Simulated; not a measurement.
A structure of fcc Pt (1 1 1) on rock-salt PbTe (1 1 1) (film strained to the substrate, started from cuts of the bulks and a machine-learned relaxation; slabs Pb4Te4 and Pt12, which can lie off the formulas) off equilibrium:

```
CELL_PARAMETERS angstrom
      4.64655     0.00000    -0.07851
     -2.32328     4.02403     0.10034
      1.30662     0.72644    25.33558
ATOMIC_POSITIONS crystal
  Pb 0.10798 0.80049 0.12305
  Pb 0.42122 0.44283 0.27254
  Pb 0.69950 0.06655 0.42236
  Pb 0.92021 0.58503 0.57716
  Te 0.43971 0.47489 0.04733
  Te 0.76069 0.12252 0.19228
  Te 0.06313 0.75705 0.34254
  Te 0.33599 0.37220 0.49041
  Pt 0.89307 0.90643 0.66698
  Pt 0.55559 0.23121 0.66882
  Pt 0.23001 0.56864 0.66819
  Pt 0.19320 0.87670 0.76403
  Pt 0.86084 0.21034 0.76426
  Pt 0.52809 0.54457 0.76410
  Pt 0.49511 0.85203 0.86082
  Pt 0.16222 0.18544 0.86080
  Pt 0.82830 0.51847 0.86092
  Pt 0.80132 0.82985 0.95728
  Pt 0.46564 0.15872 0.95787
  Pt 0.13076 0.49414 0.95687
```

These are PBE (plane waves to 420 eV, PAW) values and carry that method's errors. Scalar-relativistic, without spin–orbit coupling; the runs are not spin-polarised. Its k-point mesh 8×8×1, Fermi–Dirac width 0.05 eV.

### Question
What forces act on the atoms (eV/Å, in the order given), and what is the pressure?

### Answer
```json
[
 {"atom": "Pb1", "Fx": "-0.016", "Fy": "0.011", "Fz": "-0.171"},
 {"atom": "Pb2", "Fx": "-0.021", "Fy": "-0.007", "Fz": "0.169"},
 {"atom": "Pb3", "Fx": "-0.008", "Fy": "-0.078", "Fz": "0.136"},
 {"atom": "Pb4", "Fx": "-0.020", "Fy": "0.141", "Fz": "-0.813"},
 {"atom": "Te5", "Fx": "0.059", "Fy": "0.085", "Fz": "-0.477"},
 {"atom": "Te6", "Fx": "-0.037", "Fy": "-0.050", "Fz": "0.015"},
 {"atom": "Te7", "Fx": "-0.061", "Fy": "-0.045", "Fz": "-0.204"},
 {"atom": "Te8", "Fx": "0.022", "Fy": "-0.053", "Fz": "-0.036"},
 {"atom": "Pt9", "Fx": "0.028", "Fy": "-0.037", "Fz": "0.133"},
 {"atom": "Pt10", "Fx": "0.020", "Fy": "0.072", "Fz": "-0.035"},
 {"atom": "Pt11", "Fx": "-0.021", "Fy": "0.014", "Fz": "0.139"},
 {"atom": "Pt12", "Fx": "-0.001", "Fy": "-0.029", "Fz": "0.318"},
 {"atom": "Pt13", "Fx": "-0.005", "Fy": "0.039", "Fz": "0.274"},
 {"atom": "Pt14", "Fx": "0.039", "Fy": "-0.047", "Fz": "0.444"},
 {"atom": "Pt15", "Fx": "-0.036", "Fy": "0.087", "Fz": "-0.189"},
 {"atom": "Pt16", "Fx": "-0.064", "Fy": "-0.078", "Fz": "-0.165"},
 {"atom": "Pt17", "Fx": "0.101", "Fy": "-0.006", "Fz": "-0.097"},
 {"atom": "Pt18", "Fx": "0.075", "Fy": "0.099", "Fz": "0.190"},
 {"atom": "Pt19", "Fx": "0.114", "Fy": "-0.094", "Fz": "0.139"},
 {"atom": "Pt20", "Fx": "-0.168", "Fy": "-0.024", "Fz": "0.228"}
]
```

Pressure: 4.18 GPa.
